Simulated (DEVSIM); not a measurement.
Structure: illuminated In0.49Ga0.51P p-on-n cell, one wavelength, at 300 K.

```
layer (left to right)       material  thickness (μm)  Nd (cm⁻³)  Na (cm⁻³)   τn (s)   τp (s)  absorption coefficient (cm⁻¹)
---------------------  -------------  --------------  ---------  ---------  -------  -------  -----------------------------
1                      In0.49Ga0.51P           0.160          -     1.4e18  1.1e-10  6.5e-10                          99000
2                      In0.49Ga0.51P            4.70     2.2e15          -  9.3e-10  9.3e-10                          99000
```

Left contact: ohmic, minority electron recombination velocity 6000 cm/s. Right contact: ohmic, minority hole recombination velocity 300 cm/s. Voltage is applied to the left contact. Recombination: SRH at mid-gap, radiative, Auger. Light enters at the left, 1.1e17 photons cm⁻² s⁻¹, one pass, no reflection. Mobility is μmin + (μ − μmin)/(1 + (N/Nref)^α).

Constants are typed, rounded textbook-type inputs, not results; the design itself was drawn at random and stands for no fabricated device. Values at 300 K.

```
parameter      In0.49Ga0.51P
-------------  -------------
gap (eV)                1.89
affinity (eV)              4
permittivity            11.8
Nc (cm⁻³)               9e17
Nv (cm⁻³)             1.3e19
μn (cm²/Vs)             1500
μp (cm²/Vs)               80
μn,min                   400
μp,min                    15
Nref,n                  2e16
Nref,p                1.5e17
αn                       0.7
αp                       0.8
B (cm³/s)              1e-10
Cn (cm⁶/s)             3e-30
Cp (cm⁶/s)             3e-30
```

DEVSIM, 1D drift-diffusion, Boltzmann statistics, complete ionisation; no tunnelling, impact ionisation, image-force lowering or self-heating.

Task: Tabulate band edges, carrier densities and field at zero bias, in the dark.

Result: Energies count from the Fermi level of the right contact; mesh points crowd at the junctions.

```
x (μm)   Ec (eV)  Ev (eV)  n (cm⁻³)  p (cm⁻³)  field (V/cm)
-------  -------  -------  --------  --------  ------------
0.000      1.832   -0.058     < 1e2    1.4e18           ≈ 0
0.01693    1.832   -0.058     < 1e2    1.4e18           ≈ 0
0.03993    1.832   -0.058     < 1e2    1.4e18           ≈ 0
0.07622    1.832   -0.058     < 1e2    1.4e18           ≈ 0
0.1218     1.832   -0.058     < 1e2    1.4e18           ≈ 0
0.1457     1.832   -0.058     < 1e2    1.4e18         -1700
0.1600     1.803   -0.087     < 1e2    4.6e17        -69000
0.1880     1.691   -0.199     < 1e2    5.8e15        -33000
0.2241     1.577   -0.313     < 1e2    7.2e13        -31000
0.2913     1.378   -0.512     < 1e2    3.3e10        -28000
0.4096     1.066   -0.824     < 1e2    190000        -24000
0.7024     0.495   -1.395     4.3e9     < 1e2        -15000
1.094      0.179   -1.711    9.0e14     < 1e2         -2300
1.822      0.155   -1.734    2.2e15     < 1e2           ≈ 0
3.234      0.155   -1.734    2.2e15     < 1e2           ≈ 0
3.947      0.155   -1.734    2.2e15     < 1e2           ≈ 0
4.352      0.155   -1.734    2.2e15     < 1e2           ≈ 0
4.569      0.155   -1.734    2.2e15     < 1e2           ≈ 0
4.732      0.155   -1.734    2.2e15     < 1e2           ≈ 0
4.798      0.155   -1.734    2.2e15     < 1e2           ≈ 0
4.835      0.155   -1.734    2.2e15     < 1e2           ≈ 0
4.860      0.155   -1.734    2.2e15     < 1e2           ≈ 0
```
